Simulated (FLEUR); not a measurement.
## FLEUR on ErCo3Ge2 (P6mm, 6 atoms in the cell)

No slip was planted in this input, yet its SCF did not converge at the first settings. Method: DFT, PBEsol, all-electron FLAPW (FLEUR), scalar-relativistic valence.

Input:

```xml
<?xml version="1.0" encoding="UTF-8" standalone="no"?>
<fleurInput fleurInputVersion="0.39">
   <comment>
      ErCo3Ge2                                                                                            
   </comment>
   <calculationSetup>
      <cutoffs Kmax="3.9" Gmax="15.6" GmaxXC="15.6" numbands="0"/>
      <scfLoop itmax="60" minDistance="0.00001" maxIterBroyd="25" imix="Anderson" alpha="0.05" precondParam="0.0" spinf="2.0"/>
      <coreElectrons ctail="T" frcor="F" kcrel="0" coretail_lmax="0"/>
      <xcFunctional name="PBEs" relativisticCorrections="F"/>
      <magnetism jspins="2"/>
      <soc l_soc="F" theta="0.0" phi="0.0" spav="F"/>
      <expertModes spex="0" secvar="F"/>
      <geometryOptimization l_f="T" forcealpha="1.0" forcemix="BFGS" epsdisp="0.00001" epsforce="0.00001"/>
      <ldaU l_linMix="F" mixParam="0.05" spinf="1.0"/>
   </calculationSetup>
   <cell>
      <bzIntegration valenceElectrons="95.0" mode="hist" fermiSmearingEnergy="0.00367493">
         <kPointListSelection listName="default-1"/>
         <!-- k-points included here -->
         <xi:include xmlns:xi="http://www.w3.org/2001/XInclude" href="kpts.xml"> </xi:include>
      </bzIntegration>
      <!-- symmetry operations included here -->
      <xi:include xmlns:xi="http://www.w3.org/2001/XInclude" href="sym.xml"> </xi:include>
      <bulkLattice scale="1.0">
         <bravaisMatrix>
            <row-1>    9.7085181580000004    -0.0000002459000000     0.0000000000000000</row-1>
            <row-2>   -4.8542588660000003     8.4078234808999994     0.0000000000000000</row-2>
            <row-3>    0.0000000000000000     0.0000000000000000     6.8189614474000004</row-3>
         </bravaisMatrix>
      </bulkLattice>
   </cell>
   <atomSpecies>
      <species name="Erbium (Er3.000" element="Er" atomicNumber="68">
         <mtSphere radius="2.63" gridPoints="925" logIncrement="0.014"/>
         <atomicCutoffs lmax="10" lnonsphr="8"/>
         <electronConfig flipSpins="F">
            <coreConfig>(1s1/2) (2s1/2) (2p1/2) (2p3/2) (3s1/2) (3p1/2) (3p3/2) (4s1/2) (3d3/2) (3d5/2) (4p1/2) (4p3/2) (4d3/2) (4d5/2)</coreConfig>
            <valenceConfig>(5s1/2) (5p1/2) (5p3/2) (6s1/2) (4f5/2) (4f7/2)</valenceConfig>
            <stateOccupation state="(4f5/2)" spinUp="3.0" spinDown="2.1428571428571"/>
            <stateOccupation state="(4f7/2)" spinUp="4.0" spinDown="2.8571428571429"/>
         </electronConfig>
         <energyParameters s="6" p="6" d="5" f="4"/>
         <lo type="SCLO" l="0" n="5" eDeriv="0"/>
         <lo type="SCLO" l="1" n="5" eDeriv="0"/>
      </species>
      <species name="Cobalt (Co)" element="Co" atomicNumber="27">
         <mtSphere radius="2.01" gridPoints="707" logIncrement="0.017"/>
         <atomicCutoffs lmax="8" lnonsphr="6"/>
         <electronConfig flipSpins="F">
            <coreConfig>(1s1/2) (2s1/2) (2p1/2) (2p3/2) (3s1/2)</coreConfig>
            <valenceConfig>(3p1/2) (3p3/2) (4s1/2) (3d3/2) (3d5/2)</valenceConfig>
            <stateOccupation state="(3d3/2)" spinUp="1.4" spinDown="1.4"/>
            <stateOccupation state="(3d5/2)" spinUp="2.1" spinDown="2.1"/>
         </electronConfig>
         <energyParameters s="4" p="4" d="3" f="4"/>
         <lo type="SCLO" l="1" n="3" eDeriv="0"/>
      </species>
      <species name="Germanium (Ge)" element="Ge" atomicNumber="32">
         <mtSphere radius="2.01" gridPoints="707" logIncrement="0.017"/>
         <atomicCutoffs lmax="8" lnonsphr="6"/>
         <electronConfig flipSpins="F">
            <coreConfig>(1s1/2) (2s1/2) (2p1/2) (2p3/2) (3s1/2) (3p1/2) (3p3/2)</coreConfig>
            <valenceConfig>(4s1/2) (3d3/2) (3d5/2) (4p1/2) (4p3/2)</valenceConfig>
            <stateOccupation state="(4p1/2)" spinUp="0.3333333333" spinDown="0.3333333333"/>
            <stateOccupation state="(4p3/2)" spinUp="0.6666666667" spinDown="0.6666666667"/>
         </electronConfig>
         <energyParameters s="4" p="4" d="3" f="4"/>
      </species>
   </atomSpecies>
   <atomGroups>
      <atomGroup species="Erbium (Er3.000">
         <relPos label="                   1">.0000000000 .0000000000 -.1111900000</relPos>
         <force calculate="T" relaxXYZ="TTT"/>
      </atomGroup>
      <atomGroup species="Cobalt (Co)">
         <relPos label="                   2">1.000/2.000 1.000/2.000 .4595200000</relPos>
         <relPos label="                   3">.0000000000 1.000/2.000 .4595200000</relPos>
         <relPos label="                   4">1.000/2.000 .0000000000 .4595200000</relPos>
         <force calculate="T" relaxXYZ="TTT"/>
      </atomGroup>
      <atomGroup species="Germanium (Ge)">
         <relPos label="                   5">-1.000/3.000 1.000/3.000 -.0368600000</relPos>
         <relPos label="                   6">1.000/3.000 -1.000/3.000 -.0368600000</relPos>
         <force calculate="T" relaxXYZ="TTT"/>
      </atomGroup>
   </atomGroups>
   <output dos="F" band="F" slice="F">
      <checks vchk="F" cdinf="F"/>
      <bandDOS minEnergy="-.5*Htr" maxEnergy="0.5*Htr" sigma="0.015" storeEVData="T"/>
      <vacuumDOS vacdos="F" integ="F" star="F" nstars="0" locx1="0.0" locy1="0.0" locx2="0.0" locy2="0.0" nstm="0" tworkf="0.0"/>
      <unfoldingBand unfoldBand="F" supercellX="1" supercellY="1" supercellZ="1"/>
      <plotting iplot="0" polar="F">
         <plot TwoD="T" vec1="  1.0  0.0  0.0" vec2="  0.0  1.0  0.0" vec3="  0.0  0.0  1.0" zero="  0.0  0.0  0.0" file="plot"/>
      </plotting>
      <chargeDensitySlicing numkpt="0" minEigenval="0.0" maxEigenval="0.0" nnne="0" pallst="F"/>
      <specialOutput eonly="F"/>
      <magneticCircularDichroism mcd="F" energyLo="-10.0" energyUp="0.0"/>
   </output>
  <!-- We include the file relax.xml here to enable relaxations (see documentation) -->
  <xi:include xmlns:xi="http://www.w3.org/2001/XInclude" href="relax.xml"> <xi:fallback/> </xi:include>
</fleurInput>

<!--
Command line when calling inpgen (only for documentation purposes):
inpgen -f inp.txt

Initial (original) inpgen input (only for documentation purposes):
ErCo3Ge2
&input film=f /
9.7085181580 -0.0000002459 0.0000000000
-4.8542588660 8.4078234809 0.0000000000
0.0000000000 0.0000000000 6.8189614474
1.0
1.0 1.0 1.0

6
68 0.0000000000 0.0000000000 0.8888100000 : 3.00
27 0.5000000000 0.5000000000 0.4595200000 : 0.00
27 0.0000000000 0.5000000000 0.4595200000 : 0.00
27 0.5000000000 0.0000000000 0.4595200000 : 0.00
32 0.6666666667 0.3333333333 0.9631400000 : 0.00
32 0.3333333333 0.6666666667 0.9631400000 : 0.00

&comp jspins=2 /
&exco xctyp='PBEs' /
&kpt div1=4 div2=4 div3=5 gamma=t /
&end /
-->
```

Output (repeated stretches shortened):

```
 Iteration:     1   Distance:     229.49237219 me/bohr^3
 Iteration:     2   Distance:      97.38728629 me/bohr^3
 Iteration:     3   Distance:      79.07664837 me/bohr^3
 Iteration:     4   Distance:      32.69088304 me/bohr^3
 Iteration:     5   Distance:      54.87954961 me/bohr^3
   [... 51 lines left out ...]
 Iteration:    57   Distance:       0.02149399 me/bohr^3
 Iteration:    58   Distance:       0.02495017 me/bohr^3
 Iteration:    59   Distance:       0.02821536 me/bohr^3
 Iteration:    60   Distance:       0.01688125 me/bohr^3
 Run finished successfully
 Stop message:
   all done

[file out, last iteration]
             iter=     60
[...]
          total density-effective poten   -3.5792188667E+04
          total charge density-energy d   -6.0710113276E+02
 Updated energy parameters for spin:           1
 Updated energy parameters for spin:           2
[...]
 fermi energy and band-weighting factors:
   [... 6 lines left out ...]

[...]
FERMIE:
   [... lines left out ...]
          first approx. to ef    (T=0)  :   0.419328 htr   (energy of the highest occ. eigenvalue)
FERHIS:  Fermi-Energy by histogram:
          bandgap                     :   0.000023 htr
          charge neutrality (T=0)     :   0.100000    (zero if the highest occ. eigenvalue is "entirely" occupied)
     EF_NEWTON:  Adjust Fermi-Energy by Newton-Method.
 Direct bandgap for spin            1 :    1.8307720191237442E-002  Htr
 Direct bandgap for spin            2 :    1.4466011668429202E-004  Htr
 ---->    free energy=                    -21467.5437085979 htr
   [... lines left out ...]
 ***** TOTAL FORCES ON ATOMS *****
 TOTAL FORCE FOR ATOM TYPE=  1  X=  0.000   Y=  0.000   Z= -0.758
                       FX_TOT= 0.000000 FY_TOT= 0.000000 FZ_TOT= 0.003271
 TOTAL FORCE FOR ATOM TYPE=  2  X=  2.427   Y=  4.204   Z=  3.133
                       FX_TOT= 0.000000 FY_TOT= 0.000000 FZ_TOT= 0.000183
 TOTAL FORCE FOR ATOM TYPE=  3  X= -4.854   Y=  2.803   Z= -0.251
                       FX_TOT= 0.000000 FY_TOT= 0.000000 FZ_TOT=-0.001914
No new postions, force convergence required= 0.00001; max force distance= 0.00029
---->    distance of charge densities for spin  1                 it=   60:     0.005480 me/bohr**3
---->    distance of charge densities for spin  2                 it=   60:     0.015106 me/bohr**3
---->    distance of charge densities for it=   60:     0.015214 me/bohr**3
---->    distance of spin densities for it=   60:     0.016881 me/bohr**3
GENERALIZED ANDERSON MIXING: alpha=   0.05000 History-length=11
     ******* it= 60  is completed********
```

Question: Which changes of the SCF settings fix it?

Answer: Several could match; the one computed here: Convergence came with: precondParam: 0 → 1.

```tsv
change	ending	iterations	energy (eV/atom)	net moment (μB/atom)
precondParam: 0 → 1	converged	60	-97360.2788	0.47
```

These are the values that this program gave, and no reference: the default basis lacks the next d shell.

The starting cell comes from a database of computed structures (which also holds hypothetical and non-ambient phases and stackings), without a prior relaxation at this level. Its lattice was rescaled by a random factor within 2.5 % of one. Spin-orbit coupling is off. The open 4f shell of Er is treated in plain PBEsol without a Hubbard U, and only one magnetic start was tried, so the moment and energy need not be those of the ground state.
